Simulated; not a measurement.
A self-consistent single point of a (001) slab of HgTe (cut from a parent of space group no. 216; 8 atoms in the cell) with the program

Computed with PBE (plane waves, PAW).

Input:

Input:
```yaml
crystal:
  lattice:
    - [4.739747, 0.000000, 0.000000]
    - [-4.739747, 4.739747, 0.000000]
    - [0.000000, 0.000000, 23.515000]
  atoms:
    - { symbol: Hg, position: [0.000000, 0.000000, 0.465022] }
    - { symbol: Hg, position: [0.000000, 0.500000, 0.325112] }
    - { symbol: Hg, position: [0.000000, 0.000000, 0.744844] }
    - { symbol: Hg, position: [0.000000, 0.500000, 0.604933] }
    - { symbol: Te, position: [0.500000, 0.500000, 0.395067] }
    - { symbol: Te, position: [0.500000, 0.000000, 0.255156] }
    - { symbol: Te, position: [0.500000, 0.500000, 0.674888] }
    - { symbol: Te, position: [0.500000, 0.000000, 0.534978] }
basis:
  ecutwfc: 420.0
kpoints:
  mp_grid: { grid: [5, 5, 1] }
hamiltonian:
  xc: pbe
  pseudopotentials: { kind: paw }
efield:
  axis: 3
  dipole_correction: true
scf:
  occupations: { method: gaussian, width: 0.1 }
output:
  forces: true
  eigenvalues: true
```

Output, abridged:

```
WARN dft: RAYON_NUM_THREADS=1 ignored (pool sized by the plan → 1); use --threads N
Pseudopotentials: kind: paw
Pseudopotential: Hg, paw, valence charge 20
Pseudopotential: Te, paw, valence charge 16
Crystal: 8 atoms, lattice volume = 528.269 Å³
Basis set: ecut = 420 eV, 10279 PW (Γ), exchange–correlation on 64×90×320 points (8 copies of the dense FFT grid, shifted against one another)
Bands: 87, of which v1, the nominal top of the filled ones, is band 72 counted from 1 (71 counted from 0)
Symmetry: 4 space group operations
Space group: Pmm2 (ITA 25), of the structure as read, at distance tolerance 8.1e-5 Å
k-points: 9 of 25
Initial density: superposition of atomic densities (neutral atoms: chi_scale 0, normalization atom), corrected by the library's trained network
Initial wavefunctions: pseudopotential atomic-orbital guess
Eigensolver: davidson
Functional: x = pbe(κ = 0.804, μ = 0.2195149727645171), c = pbe(β = 0.06672455060314922)
SCF iter   1: F=—  HF=-83172.998992 eV  |F-HF|=—  |Δ(HF+E_count)|=         —  Δρ=2.20e-3  dr2=2.14e-1  ethr=1.77e-3  p=0.197 e·Å  D=6.75e-2 V/Å  ΔV_dip=-1.59 eV  dr2_dipole=2.03e-1  V_vac-E_F(+/−)=4.15/5.74 eV  ⟨swp⟩=10.7  Hψ=3585  notcnv=0  defer=14
all-band conjugate gradients solve this SCF's bands
efield: sawtooth ramp at fractional position 0.9500 (placed from the atoms, in the widest stretch of the axis that holds none …
preconditioner: auto → LDOS
SCF iter   2: F=—  HF=-83172.996007 eV  |F-HF|=—  |Δ(HF+E_count)|=   2.98e-3  Δρ=1.27e-3  dr2=6.55e-2  ethr=1.49e-4  p=0.197 e·Å  D=6.74e-2 V/Å  ΔV_dip=-1.59 eV  dr2_dipole=6.35e-2  V_vac-E_F(+/−)=4.19/5.77 eV  ⟨swp⟩=2.0  Hψ=1054  notcnv=0  defer=64
SCF iter   3: F=—  HF=-83172.997813 eV  |F-HF|=—  |Δ(HF+E_count)|=   1.81e-3  Δρ=1.43e-3  dr2=1.70e-2  ethr=4.55e-5  p=0.195 e·Å  D=6.67e-2 V/Å  ΔV_dip=-1.57 eV  dr2_dipole=3.54e-4  V_vac-E_F(+/−)=4.21/5.78 eV  ⟨swp⟩=2.1  Hψ=1266  notcnv=0  defer=64
SCF iter   4: F=—  HF=-83172.993273 eV  |F-HF|=—  |Δ(HF+E_count)|=   4.54e-3  Δρ=2.87e-4  dr2=2.01e-3  ethr=1.18e-5  p=0.193 e·Å  D=6.62e-2 V/Å  ΔV_dip=-1.56 eV  dr2_dipole=5.57e-4  V_vac-E_F(+/−)=4.23/5.78 eV  ⟨swp⟩=2.0  Hψ=1286  notcnv=0  defer=64
SCF iter   5: F=—  HF=-83172.993219 eV  |F-HF|=—  |Δ(HF+E_count)|=   5.42e-5  Δρ=1.71e-4  dr2=9.86e-4  ethr=1.39e-6  p=0.192 e·Å  D=6.59e-2 V/Å  ΔV_dip=-1.55 eV  dr2_dipole=2.51e-4  V_vac-E_F(+/−)=4.24/5.79 eV  ⟨swp⟩=2.0  Hψ=990  notcnv=0  defer=66
SCF iter   6: F=—  HF=-83172.993111 eV  |F-HF|=—  |Δ(HF+E_count)|=   1.08e-4  Δρ=1.34e-4  dr2=3.92e-4  ethr=6.85e-7  p=0.191 e·Å  D=6.54e-2 V/Å  ΔV_dip=-1.54 eV  dr2_dipole=3.42e-5  V_vac-E_F(+/−)=4.25/5.79 eV  ⟨swp⟩=2.0  Hψ=902  notcnv=0  defer=66
SCF iter   7: F=—  HF=-83172.993034 eV  |F-HF|=—  |Δ(HF+E_count)|=   7.73e-5  Δρ=6.22e-5  dr2=1.27e-4  ethr=2.73e-7  p=0.189 e·Å  D=6.48e-2 V/Å  ΔV_dip=-1.52 eV  dr2_dipole=3.00e-5  V_vac-E_F(+/−)=4.27/5.79 eV  ⟨swp⟩=2.0  Hψ=1206  notcnv=0  defer=66
SCF iter   8: F=—  HF=-83172.993019 eV  |F-HF|=—  |Δ(HF+E_count)|=   1.49e-5  Δρ=2.09e-5  dr2=6.64e-6  ethr=8.84e-8  p=0.189 e·Å  D=6.46e-2 V/Å  ΔV_dip=-1.52 eV  dr2_dipole=4.69e-7  V_vac-E_F(+/−)=4.27/5.79 eV  ⟨swp⟩=2.0  Hψ=766  notcnv=0  defer=66
SCF iter   9: F=—  HF=-83172.993175 eV  |F-HF|=—  |Δ(HF+E_count)|=   1.56e-4  Δρ=7.79e-6  dr2=1.04e-6  ethr=4.61e-9  p=0.189 e·Å  D=6.46e-2 V/Å  ΔV_dip=-1.52 eV  dr2_dipole=6.67e-8  V_vac-E_F(+/−)=4.27/5.79 eV  ⟨swp⟩=2.0  Hψ=1038  notcnv=0  defer=66
SCF iter  10: F=—  HF=-83172.993175 eV  |F-HF|=—  |Δ(HF+E_count)|=   1.02e-7  Δρ=2.84e-6  dr2=1.51e-7  ethr=7.19e-10  p=0.189 e·Å  D=6.46e-2 V/Å  ΔV_dip=-1.52 eV  dr2_dipole=1.69e-8  V_vac-E_F(+/−)=4.27/5.79 eV  ⟨swp⟩=2.0  Hψ=1026  notcnv=0  defer=66
SCF iter  11: F=-83172.993175 eV  HF=-83172.993175 eV  |F-HF|=7.19e-8  |Δ(HF+E_count)|=   8.85e-9  Δρ=1.22e-6  dr2=4.61e-8  ethr=6.94e-11  p=0.189 e·Å  D=6.46e-2 V/Å  ΔV_dip=-1.52 eV  dr2_dipole=3.30e-8  V_vac-E_F(+/−)=4.27/5.79 eV  ⟨swp⟩=13.1  [...]
WARN: efield: at this solve's end the planar-averaged density reaches 3.69e-5 e/Å³ inside the ramp window [0.9075, 0.0925] (bound 1e-5 e/Å³) …
SCF 1 converged in 11 iterations: F = -83172.993175 eV  dr2 = 4.61e-8
SCF converged after 11 iterations
Free energy (F): -83172.993175 eV
Harris-Foulkes:  -83172.993175 eV  (|F-HF|=7.19e-8)
Internal energy: -83172.945475 eV  (E = F + TS)
E sigma→0 (E₀):  -83172.969325 eV
Entropy (-TS):   -0.047700 eV (-5.963 meV/atom)
Fermi energy:    1.895292 eV
Dipole field:    D = 0.064472 V/Å  (p = 0.188219 e·Å, saw-weighted, corrected)
Work function:   Φ+ = 4.2724 eV   Φ− = 5.7886 eV
Levels:          The Fermi level and band energies are counted from a zero that moves with the ramp; work functions are not
Vacuum region:   at the solve's end the planar-averaged density reaches 3.69e-5 e/Å³ inside the ramp window [0.9075, 0.0925] (bound 1e-5 e/Å³) …
--- Per-component energies (eV) ---
  E_band       = -4012.071849
  E_kinetic    = 3130.384355
  E_local      = -84363.476504  (includes V_loc(G=0)·N_el)
  E_nonlocal   = -951.115903
  E_hartree    = 41458.523834
  E_xc         = -1373.447871
  E_vxc        = -1458.018600  (∫ρ·V_xc dr)
  E_paw        = -58427.414713  (= ΣΔE_a)
  E_vpaw       = -3286.062887  (= ΣTr[D̂ρ^β])
  E_aug_tail   = 0.002938  (compensation charges beyond the density's cutoff)
  E_efield     = 0.006067  (sawtooth field / dipole correction)
  E_vefield    = -0.836315  (∫n·V_field dr)
  E_ewald      = 17353.592322
  E_smearing   = -0.047700  (= −TS)
  E_closure    = 0.000000  (closes the sum)
  Σ components = -83172.993175   (vs F -83172.993175, Δ=0.00e0)
--- Forces (eV/Å), atoms counted from 1 ---
  atom   1  Hg     0.00000000     0.00000000    -0.26452963
  atom   2  Hg     0.00000000     0.00000000    -0.57055088
  atom   3  Hg     0.00000000     0.00000000     0.02324460
  atom   4  Hg     0.00000000     0.00000000    -0.22170371
  atom   5  Te     0.00000000     0.00000000     0.32285505
  atom   6  Te     0.00000000     0.00000000     0.38961434
  atom   7  Te     0.00000000     0.00000000     0.10557429
  atom   8  Te     0.00000000     0.00000000     0.21549123
  max |Σ_I F_I| component: 4.70e-6 eV/Å
--- Band table (eV; the first three rows and the last of 9) ---
  k-point 0: bands = ["-112.9664", "-112.6551", "-112.6510", "-112.2657", "-61.4291", "-61.4163", "-61.4151", "-61.1117", "-61.1113", "-61.1106", "-61.1099", "-61.1067", "-61.0929", "-60.7245", "-60.7216", "-60.7005", "-35.0521", "-35.0491", [...]
  k-point 1: bands = ["-112.9664", "-112.6551", "-112.6510", "-112.2657", "-61.4291", "-61.4163", "-61.4151", "-61.1117", "-61.1113", "-61.1106", "-61.1099", "-61.1067", "-61.0929", "-60.7245", "-60.7216", "-60.7005", "-35.0521", "-35.0492", [...]
  k-point 2: bands = ["-112.9664", "-112.6551", "-112.6510", "-112.2657", "-61.4291", "-61.4163", "-61.4151", "-61.1118", "-61.1113", "-61.1106", "-61.1099", "-61.1067", "-61.0929", "-60.7245", "-60.7216", "-60.7005", "-35.0520", "-35.0493", [...]
  k-point 8: bands = ["-112.9664", "-112.6551", "-112.6510", "-112.2657", "-61.4292", "-61.4163", "-61.4151", "-61.1117", "-61.1113", "-61.1106", "-61.1099", "-61.1067", "-61.0929", "-60.7245", "-60.7216", "-60.7005", "-35.0521", "-35.0491", [...]
```

The run converged in 11 iterations.

The starting cell comes from a database of computed structures (which also holds hypothetical and non-ambient phases and stackings), without a prior relaxation at this level. The slab is cut from that crystal, and its faces are unrelaxed. Its lattice was rescaled in the plane by a random factor within 2.5 % of one. Spin-orbit coupling is off. Spin polarisation is off, though cut faces can carry moments; the slab shows no gap.
